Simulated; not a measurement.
GaAs under load (space group I-4m2), r2SCAN with spin-orbit coupling, rigid bands. Condition of this run: uniaxial stress along [001] of -3.6 GPa (compression positive) (the target of the relaxation). Band gap 0.61 eV, N_c = 2.65e17 cm⁻³ and N_v = 2.62e18 cm⁻³ at 300 K, conductivity masses along x (a = (0.00, 2.80, 2.95) Å; b = (2.80, 0.00, 2.95) Å; c = (2.80, 2.80, 0.00) Å) of 0.0470 mₑ (electrons) and 0.209 mₑ (holes). Take k_BT = 0.02585 eV.

**Question.** Find the intrinsic carrier density and the intrinsic Fermi level.

**Answer.** n_i = √(N_c N_v) exp(−E_g/2k_BT) = 8.33e17 × exp(−11.80) = 6.3e12 cm⁻³. The level lies (k_BT/2) ln(N_v/N_c) = 30 meV from mid-gap (positive towards the conduction band). Each 0.1 eV added to the gap lowers n_i by a factor of 6.9.

**Question.** What thermal injection velocity √(2k_BT/πm) limits a ballistic channel along the direction named?

**Answer.** 2.48e7 cm/s for electrons and 1.18e7 cm/s for holes, a ratio of √(m_h/m_e) = 2.11, for dilute carriers.

Rigid bands with the computed gap; masses take one relaxation time for all states. Geometry: cell and atoms relaxed with PBEsol.
